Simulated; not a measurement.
Starting structure for Hf on the 1x1 (100) surface of rock-salt TiN (cut with top plane N + Ti), one in a 2x1 cell, started at the site 'bridge N-Ti (span 2.1 Å)'.

Host crystal: rock-salt TiN, a metal or without a clear band gap (PBE).

```yaml
crystal:
  lattice:
    - [6.00603, 0.00000, 0.00000]
    - [0.00000, 3.00301, 0.00000]
    - [0.00000, 0.00000, 25.50000]
  atoms:
    - { symbol: N, position: [0.00000, 0.00000, 0.37332] }
    - { symbol: N, position: [0.50000, 0.00000, 0.37332] }
    - { symbol: Ti, position: [0.25000, 0.50000, 0.37990] }
    - { symbol: Ti, position: [0.75000, 0.50000, 0.37990] }
    - { symbol: N, position: [0.25000, 0.50000, 0.45741] }
    - { symbol: N, position: [0.75000, 0.50000, 0.45741] }
    - { symbol: Ti, position: [0.00000, 0.00000, 0.45964] }
    - { symbol: Ti, position: [0.50000, 0.00000, 0.45964] }
    - { symbol: N, position: [0.00000, 0.00000, 0.54259] }
    - { symbol: N, position: [0.50000, 0.00000, 0.54259] }
    - { symbol: Ti, position: [0.25000, 0.50000, 0.54036] }
    - { symbol: Ti, position: [0.75000, 0.50000, 0.54036] }
    - { symbol: N, position: [0.25000, 0.50000, 0.62668] }
    - { symbol: N, position: [0.75000, 0.50000, 0.62668] }
    - { symbol: Ti, position: [0.00000, 0.00000, 0.62010] }
    - { symbol: Ti, position: [0.50000, 0.00000, 0.62010] }
    - { symbol: Hf, position: [0.12500, 0.25000, 0.74825] }
```

Method: PBE (plane waves to 420 eV, PAW).

Model: 17-atom slab, 6.5 Å thick at the start under the adsorbate (thin: gaps and levels are the slab's own), 5x10x1 mesh, Fermi-Dirac 0.1 eV, dipole correction, 8 atoms held, the rest relaxed; no symmetry held; spin-polarised, no spin-orbit, no U, no dispersion correction. Held atoms (counted from 1): 1, 2, 3, 4, 5, 6, 7, 8.

Task: Which atoms move most when this structure relaxes, how far, and what energy is gained?

Result: the energy falls by 2.21 eV. The run ends with a moment of 0.0 μB a cell. At the end it is bonded to N + 4 Ti. In PBE it is, or lies within 0.03 eV of, the lowest of the starts that converged. Moves over a fifth of the largest (Å, atoms counted from 1):

```csv
atom,Δx,Δy,Δz
Hf17,0.75,0.75,-1.05
```

Path of the relaxation:

| step | E − E_final (eV) | largest force component (eV/Å) |
|---|---|---|
| 1 | 2.211 | 1.280 |
| 2 | 1.916 | 1.165 |
| 4 | 1.218 | 1.630 |
| 5 | 0.953 | 1.820 |
| 6 | 0.538 | 1.696 |
| 7 | 0.180 | 0.641 |
| 9 | 0.001 | 0.046 |
| 10 | 0.000 | 0.005 |
